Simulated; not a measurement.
## Effect of pressure 4.2 GPa on Yb

Base system: Yb in the fcc (Cu type) structure (space group Fm-3m, No. 225; a = 5.068 Å).

Now apply this change: a hydrostatic pressure of 4.2 GPa.

The values are results of PBEsol, no spin-orbit coupling, not measurements. k-mesh 16×16×16 (Γ-centred); smearing 0.05 eV (Fermi–Dirac).

- Lattice parameter a: 9.096 bohr (base 9.577 bohr)
- Shortest interatomic distance: 6.432 bohr (base 6.772 bohr)
- Band gap: zero (base zero)

Final structure:

```xyz
1
Lattice="0.0000 2.4066 2.4066 2.4066 0.0000 2.4066 2.4066 2.4066 0.0000" Properties=species:S:1:pos:R:3 pbc="T T T"
Yb     0.0000     0.0000     0.0000
```

Cost of the whole job for the changed cell (relaxation, final SCF and bands): roughly 40 core-seconds.

The state of the 4f shell was not checked for lower solutions. Load acts through the strain it causes; cell and atoms are relaxed under it. Whether these cells are dynamically stable was not tested. Starting moments died away, wholly or in part, for the base; another magnetic solution may exist. The final runs are not spin-polarised.
